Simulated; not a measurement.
Consider the energy of one form of C over another. The value is E(A) − E(B), in meV per atom.

A: C (Ibam), 6 atoms in the cell; this is a structure built by hand that this text hasn't matched to a measured one, k-point mesh 16×16×16 on the run's own vectors.
```xyz
6
Lattice="0.0000 -2.6490 0.0000 -3.6126 -1.3245 0.0544 -0.6761 -1.3245 -3.5492" Properties=species:S:1:pos:R:3 pbc="T T T"
C     -1.4146    -1.7905    -1.1528
C     -2.8741    -3.5074    -2.3420
C     -0.7297    -0.4660    -0.5946
C     -3.5590    -4.8319    -2.9002
C     -1.4102    -3.9734    -2.6483
C     -2.8785    -1.3245    -0.8465
```

B: C (graphite, P6₃/mmc), 4 atoms in the cell, k-point mesh 18×18×6 on the run's own vectors.
```xyz
4
Lattice="2.4650 0.0000 0.0000 -1.2325 2.1347 0.0000 0.0000 0.0000 6.7419" Properties=species:S:1:pos:R:3 pbc="T T T"
C      0.0000     0.0000     1.6855
C      0.0000     0.0000     5.0564
C      0.0000     1.4232     1.6855
C      1.2325     0.7116     5.0564
```

Computed with an electronic-structure code (plane waves, PAW), the program's default PAW set, cutoff 420 eV, 500 eV for r2SCAN. The structures are at rest with PBE+D3(BJ); other levels are single points on them. Neutral cells; Fermi-Dirac smearing of at most 0.05 eV in the solids, energies taken to zero width. The lattices are those relaxed with PBE+D3(BJ), so at other levels the solids can be strained, which adds to the spread. A dispersion term (D3(BJ), or D4 for r2SCAN) was computed beside these levels and is taken off wherever the name lacks it. Static lattices, no vibrational contributions. No structure search was made; lower ones may exist. No phonons were computed, so the higher form may be unstable once its symmetry is let go.

Q: What is the computed value (PBE)?

A: 1080 meV/atom for A less B, so C (graphite, P6₃/mmc) (B) lies lower.

Q: How does the value move with the functional?

A: 
```csv
Level,value (meV/atom),less PBE
r2SCAN,1121,41
r2SCAN+D4,1109,29
```

The levels span 41 meV/atom, from PBE (1080) to r2SCAN (1121).

The program is a quantum-chemistry and plane-wave code.
